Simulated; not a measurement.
A user runs the unnamed code on a (100) slab of FeO (cut from a parent of space group no. 225; 8 atoms in the cell) and asks whether the run is sound. The aim is a self-consistent single point with DFT, PBE, plane waves, PAW files.

Cell that was meant: a = 3.0399 Å, b = 4.2991 Å, c = 16.3936 Å, α = 90.00°, β = 90.00°, γ = 135.00°.

Part of the input:

Unnamed-code input:
```yaml
    - [-3.039913, 3.039913, 0.000000]
    - [0.000000, 0.000000, 16.393600]
  atoms:
    - { symbol: Fe, position_ang: [0.000000, 0.000000, 7.131200] }
    - { symbol: Fe, position_ang: [-1.519956, 1.519956, 4.999999] }
    - { symbol: Fe, position_ang: [0.000000, 0.000000, 11.393601] }
    - { symbol: Fe, position_ang: [-1.519956, 1.519956, 9.262400] }
    - { symbol: O, position_ang: [0.000000, 0.000000, 4.999999] }
    - { symbol: O, position_ang: [-1.519956, 1.519956, 7.131200] }
    - { symbol: O, position_ang: [0.000000, 0.000000, 9.262400] }
[...]
  pseudopotentials:
    paw: { folder: ./paw }
    kind: paw
scf:
  occupations:
    method: gaussian
    width: 0.05
```

Log, with long lists cut:

```
WARN dft: RAYON_NUM_THREADS=1 ignored (pool sized by the plan → 1); use --threads N
Pseudopotentials: kind: paw
   [... lines left out ...]
Bands: 53, of which v1, the nominal top of the filled ones, is band 44 counted from 1 (43 counted from 0)
Symmetry: 16 space group operations
Space group: P4/nmm (ITA 129), of the structure as read, at distance tolerance 5.3e-5 Å
k-points: 21 of 121
Initial density: superposition of atomic densities (neutral atoms: chi_scale 0, normalization atom)
Initial wavefunctions: pseudopotential atomic-orbital guess
Eigensolver: davidson
Functional: x = pbe(κ = 0.804, μ = 0.2195149727645171), c = pbe(β = 0.06672455060314922)
SCF iter   1: F=—  HF=-20184.089143 eV  |F-HF|=—  |Δ(HF+E_count)|=         —  Δρ=1.15e-1  dr2=2.15e1  ethr=3.10e-3  ⟨swp⟩=6.9  Hψ=4132  notcnv=0
all-band conjugate gradients solve this SCF's bands
preconditioner: auto → LDOS
SCF iter   2: F=—  HF=-20182.901997 eV  |F-HF|=—  |Δ(HF+E_count)|=    1.19e0  Δρ=7.95e-2  dr2=4.96e0  ethr=3.10e-3  ⟨swp⟩=3.1  Hψ=2590  notcnv=0  defer=16
   [... lines left out ...]
SCF iter  15: F=—  HF=-20181.718079 eV  |F-HF|=—  |Δ(HF+E_count)|=   1.96e-7  Δρ=3.54e-5  dr2=2.03e-6  ethr=1.85e-8  ⟨swp⟩=1.2  Hψ=1102  notcnv=0  defer=15
SCF iter  16: F=—  HF=-20181.718079 eV  |F-HF|=—  |Δ(HF+E_count)|=   8.68e-8  Δρ=1.56e-5  dr2=4.00e-7  ethr=2.31e-9  ⟨swp⟩=1.8  Hψ=1317  notcnv=0  defer=15
SCF iter  17: F=-20181.718079 eV  HF=-20181.718079 eV  |F-HF|=3.42e-8  |Δ(HF+E_count)|=   1.73e-8  Δρ=5.67e-6  dr2=3.96e-8  ethr=1.14e-10  ⟨swp⟩=10.0  Hψ=5091  notcnv=0
SCF 1 converged in 17 iterations: F = -20181.718079 eV  dr2 = 3.96e-8
Free energy (F): -20181.718079 eV
Internal energy: -20181.664404 eV  (E = F + TS)
E sigma→0 (E₀):  -20181.691241 eV
Entropy (-TS):   -0.053676 eV (-6.709 meV/atom)
Fermi energy:    5.497708 eV
--- Forces (eV/Å), atoms counted from 1 ---
  atom   1  Fe     0.00000000    -0.00000000    -0.51580597
  atom   2  Fe    -0.00000000     0.00000000     0.91514496
  atom   3  Fe     0.00000000     0.00000000    -0.91514496
  atom   4  Fe     0.00000000    -0.00000000     0.51580597
  atom   5  O     -0.00000000     0.00000000     0.82635445
  atom   6  O      0.00000000     0.00000000    -0.16000571
  atom   7  O      0.00000000     0.00000000     0.16000571
  atom   8  O      0.00000000     0.00000000    -0.82635445
--- Stress (GPa, compression-positive) ---
      -17.622642       0.000000       0.000000
        0.000000     -17.622642       0.000000
        0.000000       0.000000     -10.262253
  P = ⅓ Tr σ = -15.1692 GPa (-151.692 kbar)
  The stress holds the Pulay correction. Without it, at fixed plane waves, as pw.x and ABINIT print it: P = -15.4207 GPa
```

### Question
Can these results be used? Check the input.

### Answer
The run is not sound. The fault is no spin polarisation for a cell with magnetic atoms. A run without spin cannot form moments, so any exchange energy of the magnetic state is missed. To fix it, switch spin polarisation on and give starting moments. The run converged in 17 iterations without an error; against the sound input the free energy rises by 750 meV/atom, the largest force goes from 0.717 to 0.915 eV/Å and the net moment of 2.00 μB/atom is absent without spin.

An input that runs soundly differs in these lines (not the only fix; some lines may just follow from the change or write a value another way):
```diff
-    - { symbol: Fe, position_ang: [0.000000, 0.000000, 7.131200] }
-    - { symbol: Fe, position_ang: [-1.519956, 1.519956, 4.999999] }
-    - { symbol: Fe, position_ang: [0.000000, 0.000000, 11.393601] }
-    - { symbol: Fe, position_ang: [-1.519956, 1.519956, 9.262400] }
+    - { symbol: Fe, position_ang: [0.000000, 0.000000, 7.131200], spin: 4.0 }
+    - { symbol: Fe, position_ang: [-1.519956, 1.519956, 4.999999], spin: 4.0 }
+    - { symbol: Fe, position_ang: [0.000000, 0.000000, 11.393601], spin: 4.0 }
+    - { symbol: Fe, position_ang: [-1.519956, 1.519956, 9.262400], spin: 4.0 }
+magnetization:
+  spin_polarized: true
```

With that input, the run converged in 13 iterations: free energy E − TS (on the zero of these files) -20187.7166 eV; Fermi level (on the code's own zero) 6.17 eV; pressure averaged over the cell with its vacuum -2.54 GPa; largest force (vector length) 0.717 eV/Å; size of the cell's spin moment 16.02 μB (DFT, PBE, plane waves, PAW files).

On the sound input: the starting cell comes from a database of computed structures (which also holds hypothetical and non-ambient phases and stackings), without a prior relaxation at this level. The slab is cut from that crystal, and its faces are unrelaxed. Its lattice was rescaled in the plane by a random factor within 2.5 % of one. The magnetic order is ferromagnetic, as in the typed start, whereas bulk FeO orders antiferromagnetically; other orders were not searched systematically, so this need not be the slab's ground state.

These are the values that this program gave, and no reference: magnetic slabs can end in a higher state.
